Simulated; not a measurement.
## Energy of hypothetical C49-type (ZrSi2-type) TiB2 (space group No. 63) less that of AlB2-type TiB2, by level of theory

No measured value is used here.

```json
[
 {"level (code)": "PBE", "value (meV/atom)": "909"},
 {"level (code)": "PBEsol", "value (meV/atom)": "935"},
 {"level (code)": "PBE-D3(BJ)", "value (meV/atom)": "___"}
]
```

Task: Fill in the missing entries.

Result: 
- PBE-D3(BJ), value (meV/atom): 960

Each level is taken at its own relaxed cell. The program's density-functional and Hartree–Fock values are scalar-relativistic unless marked +SOC, with PAW data made under PBE.
